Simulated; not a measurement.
A run: Pd with a change (biaxial strain −0.37 %, plane normal [001], relaxed out of plane); PBE, spin-orbit coupling left out, earlier PAW set.

Input:

Input:
```yaml
crystal:
  lattice:
    - [2.7794418811, 0, 0]
    - [0, 2.7794418811, 0]
    - [1.3897209405, -1.3897209405, 1.9763104708]
  atoms:
    - { symbol: Pd, position: [0, 0, 0] }
basis: { ecutwfc: 420, ecutrho_ratio: 4, xc_grid: 2, fft_grid_basis: typed }
kpoints: { mp_grid: { grid: [29, 29, 29] } }
hamiltonian:
  xc: pbe
  dispersion: none
  pseudopotentials: { paw: { folder: ./paw }, kind: paw }
scf: { occupations: { method: fermi_dirac, width: 0.1 } }
relax: { f_tol: 0.005, max_steps: 50, cell: { stress_tol: 0.01, fix: [a, b, gamma] } }
output: { forces: true, stress: true }
checkpoint: { write: state.ck, write_every: 1000 }
```

Output (explanatory and most iteration lines left out):

```
Relaxation: its limit of steps is 50 (relax.max_steps)
Pseudopotential: Pd, paw, valence charge 18
Crystal: 1 atoms, lattice volume = 15.268 Å³
Basis set: ecut = 420 eV, 307 PW (Γ), exchange–correlation on 40×40×40 points (8 copies of the dense FFT grid, shifted against one another)
Bands: 13, of which v1, the nominal top of the filled ones, is band 9 counted from 1 (8 counted from 0)
Symmetry: 16 space group operations
Space group: I4/mmm (ITA 139), of the structure as read, at distance tolerance 2.5e-5 Å
k-points: 1800 of 24389
Functional: x = pbe(κ = 0.804, μ = 0.2195149727645171), c = pbe(β = 0.06672455060314922)
SCF iter   1: F=—  HF=-6973.877203 eV  |F-HF|=—  |Δ(HF+E_count)|=         —  Δρ=1.53e-1  dr2=3.65e0  ethr=3.10e-3  ⟨swp⟩=5.0  Hψ=117149  notcnv=0
SCF iter   2: F=—  HF=-6973.023399 eV  |F-HF|=—  |Δ(HF+E_count)|=   8.54e-1  Δρ=5.27e-2  dr2=3.79e-1  ethr=3.10e-3  ⟨swp⟩=2.9  Hψ=60344  notcnv=0
SCF 1 converged in 7 iterations: F = -6972.942337 eV  dr2 = 2.15e-10
relax step   1: F+E_penalty+E_count = -6972.94233749 eV  Δ(F+E_penalty+E_count) = +0.000e0 eV  max|allowed force component| = 0.000e0 eV/Å  Δτ_max = 0.0000 Å  P = +0.941 GPa  Ω = 15.268 Å³  fix = [a, b, gamma]  reactions: a +1.045, b +1.045 GPa  (7 SCF iters, dr2 threshold 1.00e-7 eV, accepted)
[... steps on the carried basis left out ...]
relax step   3: F+E_penalty+E_count = -6972.94244381 eV  Δ(F+E_penalty+E_count) = -2.658e-6 eV  max|allowed force component| = 0.000e0 eV/Å  Δτ_max = 0.0000 Å  P = +0.339 GPa  Ω = 15.322 Å³  energy of the carried Pulay correction = -1.802e-5 eV  fix = [a, b, gamma]  reactions: a +0.509, b +0.509 GPa  (3 SCF iters, dr2 threshold 1.11e-8 eV, accepted)
Crystal: 1 atoms, lattice volume = 15.322 Å³
SCF iter   1: F=—  HF=-6972.942461 eV  |F-HF|=—  |Δ(HF+E_count)|=         —  Δρ=1.01e-5  dr2=7.49e-9  ethr=2.34e-8  ⟨swp⟩=2.9  Hψ=185513  notcnv=0
SCF iter   2: F=—  HF=-6972.942461 eV  |F-HF|=—  |Δ(HF+E_count)|=   8.74e-7  Δρ=4.75e-6  dr2=1.95e-9  ethr=4.16e-11  ⟨swp⟩=2.0  Hψ=37782  notcnv=0
SCF 4 converged in 5 iterations: F = -6972.942461 eV  dr2 = 1.01e-13
SCF converged after 5 iterations
Free energy (F): -6972.942461 eV
Internal energy: -6972.877261 eV  (E = F + TS)
E sigma→0 (E₀):  -6972.909861 eV
Entropy (-TS):   -0.065201 eV (-65.201 meV/atom)
Fermi energy:    18.671779 eV
--- Forces (eV/Å), atoms counted from 1 ---
  atom   1  Pd     0.00000000     0.00000000     0.00000000
--- Stress (GPa, compression-positive) ---
        0.506584       0.000000       0.000000
        0.000000       0.506584      -0.000000
        0.000000      -0.000000      -0.004307
  P = ⅓ Tr σ = 0.3363 GPa (3.363 kbar)
--- Relaxed structure (3 steps of the walk, 3 accepted, 1 SCFs on fresh bases) ---
  cell:  # Å, volume = 15.3222 Å³
    - [2.7794418811, 2.2239082578703727e-22, 3.515944220342134e-11]
    - [2.2238857579931664e-22, 2.7794418811, -3.515944182614729e-11]
    - [1.3897209405249107, -1.3897209405249107, 1.9833753907743057]
  atoms:
    - { symbol: Pd, position: [0.0, 0.0, 0.0] }
```

No phonon test of stability was made. All final runs are without spin polarisation. The cell was made from Pd in the fcc (Cu type) structure (space group Fm-3m, No. 225) by this change: biaxial strain −0.37 %, plane normal [001], relaxed out of plane.
